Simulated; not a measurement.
Start from PbSe in the rock salt structure (space group Fm-3m, No. 225; a = 6.2178 Å). Axes: x, y, z lie along the cube axes.

The values are results of PBE, scalar-relativistic without spin-orbit coupling, not measurements.

Modification: uniaxial strain ε_zz = +3.59 %, all other strain components held at zero; the atoms relax in the strained cell.

Task: Predict the stress tensor and what it implies for the stiffness.

Result: Stress of the strained cell less that of the base (GPa, compression positive):
```
  -0.43    0.00    0.00
   0.00   -0.43    0.00
   0.00    0.00   -3.26
```

Then −Δσ_ii/ε with ε = 0.0359 gives secant stiffness values (nonlinear terms included at this strain): C33 ≈ 91 GPa, C13 ≈ 12 GPa and C23 ≈ 12 GPa.

As a check, the harmonic strain energy −½ V₀ Δσ:ε is 11 meV/atom; the computed energy rise is 12 meV/atom.

Stability against distortions was not tested.
